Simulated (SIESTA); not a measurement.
Input and output of a self-consistent single point for YPt2 (Fd-3m, 6 atoms in the cell) (SIESTA).

Method: GGA PBEsol, numerical atomic orbitals TZP, PseudoDojo PBEsol standard norm-conserving potentials (rewritten from UPF to PSML) (SIESTA).

The change in words: lattice scaled by 0.98. Reference geometry:
```
YPt2
1.0
    0.00000     3.82539     3.82539
    3.82539     0.00000     3.82539
    3.82539     3.82539     0.00000
Y Pt
2 4
Direct
  0.50000   0.50000   0.50000
  0.75000   0.75000   0.75000
  0.62500   0.12500   0.12500
  0.12500   0.12500   0.62500
  0.12500   0.62500   0.12500
  0.12500   0.12500   0.12500
```

Reference input (self-consistent single point, DFT, GGA PBEsol, numerical atomic orbitals TZP, PseudoDojo PBEsol standard norm-conserving potentials (rewritten from UPF to PSML)): XC.functional = GGA; XC.authors = PBEsol; potentials = PseudoDojo PBEsol standard; PAO.BasisSize = TZP; PAO.EnergyShift = 0.01 Ry; MeshCutoff = 300 Ry; kgrid.MonkhorstPack = 6 6 6; OccupationFunction = MP; OccupationMPOrder = 0; ElectronicTemperature = 1160.45 K; MaxSCFIterations = 150; SCF.Mixer.Method = Broyden. This run's input differs from it in these lines:

```diff
@@ -12,5 +12,5 @@
 %block LatticeVectors
-     0.000000000    3.825395000    3.825395000
-     3.825395000    0.000000000    3.825395000
-     3.825395000    3.825395000    0.000000000
+     0.000000000    3.748887000    3.748887000
+     3.748887000    0.000000000    3.748887000
+     3.748887000    3.748887000    0.000000000
 %endblock LatticeVectors
@@ -18,8 +18,8 @@
 %block AtomicCoordinatesAndAtomicSpecies
-     3.825395000    3.825395000    3.825395000  1
-     5.738092500    5.738092500    5.738092500  1
-     0.956348750    2.869046250    2.869046250  2
-     2.869046250    2.869046250    0.956348750  2
-     2.869046250    0.956348750    2.869046250  2
-     0.956348750    0.956348750    0.956348750  2
+     3.748887000    3.748887000    3.748887000  1
+     5.623330500    5.623330500    5.623330500  1
+     0.937221750    2.811665250    2.811665250  2
+     2.811665250    2.811665250    0.937221750  2
+     2.811665250    0.937221750    2.811665250  2
+     0.937221750    0.937221750    0.937221750  2
 %endblock AtomicCoordinatesAndAtomicSpecies
```

Output, abridged:

```
        iscf     Eharris(eV)        E_KS(eV)     FreeEng(eV)     dDmax    Ef(eV) dHmax(eV)
   scf:    1   -16068.081794   -16322.841099   -16322.880549  1.525996 -1.521806 28.622345
   scf:    2   -16469.313191   -16421.560952   -16421.602942  0.396005 -2.421318  9.835729
   scf:    3   -16433.749034   -16429.613740   -16429.622733  0.141720 -2.835866  3.675788
   scf:    4   -16428.754475   -16430.325411   -16430.331205  0.164195 -3.287448  3.138055
   scf:    5   -16431.651030   -16431.068126   -16431.074451  0.056998 -3.308657  1.628565
   [... 3 lines left out ...]
   scf:    9   -16431.392904   -16431.393293   -16431.401870  0.001802 -3.308531  0.016427
   scf:   10   -16431.393389   -16431.393378   -16431.401878  0.000559 -3.309839  0.010907
   scf:   11   -16431.393314   -16431.393354   -16431.401901  0.000485 -3.310456  0.000455
   scf:   12   -16431.393350   -16431.393352   -16431.401901  0.000036 -3.310563  0.000175
SCF Convergence by DM+H criterion
max |DM_out - DM_in|         :     0.0000359261
max |H_out - H_in|      (eV) :     0.0001748974
SCF cycle converged after 12 iterations

Using DM_out to compute the final energy and forces

siesta: E_KS(eV) =           -16431.3934

siesta: E_KS - E_eggbox =    -16431.3934

siesta: Atomic forces (eV/Ang):
     1   -0.000069   -0.000069   -0.000069
     2    0.000069    0.000069    0.000069
     3    0.000000   -0.000000   -0.000000
     4   -0.000000   -0.000000    0.000000
     5   -0.000000    0.000000   -0.000000
     6    0.000000    0.000000    0.000000
   Tot   -0.000000    0.000000    0.000000
   Max    0.000069
   Res    0.000040    sqrt( Sum f_i^2 / 3N )
   Max    0.000069    constrained

   [... lines left out ...]
siesta: FreeEng =    -16431.401901
   [... lines left out ...]
siesta:    -0.038577   -0.000049   -0.000049
siesta:    -0.000049   -0.038577   -0.000049
siesta:    -0.000049   -0.000049   -0.038577

siesta: Cell volume =        105.374868 Ang**3

siesta: Pressure (static):
siesta:                Solid            Molecule  Units
siesta:           0.00042016          0.00042015  Ry/Bohr**3
siesta:           0.03857743          0.03857621  eV/Ang**3
siesta:          61.80786337         61.80590391  kBar
```

The run converged in 12 iterations. Against the reference run the free energy falls by 2.1 meV/atom and the pressure goes from -6.08 to 6.18 GPa.

The starting cell comes from a database of computed structures (which also holds hypothetical and non-ambient phases and stackings), without a prior relaxation at this level. For this run, on top of that: lattice scaled by 0.98. Spin polarisation is off. Values carry the incompleteness of an atom-centred basis. With a pressure of about 6 GPa the cell is away from its equilibrium volume at this level.

Cost on one core of a shared machine: roughly 2 min.
